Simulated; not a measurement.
One thermal frame of CoSi2 (fluorite type), cell Co32Si64, with the crystal as the starting point [in the run: it stayed crystalline; mean temperature 790 K (target 800 K); density 4.83 g/cm³, volume +3 % from the start crystal's], 800 K, computed (plane waves, PAW) at several levels on the same positions and k-sampling (one point, (1/4, 1/4, 1/4)); no spin polarisation or spin-orbit coupling.

The frame comes from MD with PBE. The base level is PBE (cutoff 420 eV), whose static pressure on this k-sampling is -1.2 GPa. On the run's last frame a denser k-mesh moved the forces by 0.036 eV/Å rms, the static pressure by -0.03 GPa and the free energy by 3 meV/atom, which is about how far such values are converged. That check is the base level's. Differences between levels on one k-sampling err less than the absolute values. Cutoffs of the other levels: 500 eV for r2SCAN, the files' default (420 eV for most) otherwise. Volume per atom 13.20 Å³.

```tsv
level	static pressure less the base's (GPa)	rms force change from the base (eV/Å)	cost
PBE	0	0	(base)
r2SCAN	___	0.04	(not compared)
```

Question: Fill in the missing entries.

Answer: 
- r2SCAN, static pressure less the base's (GPa): -4.5

The program is an electronic-structure code.
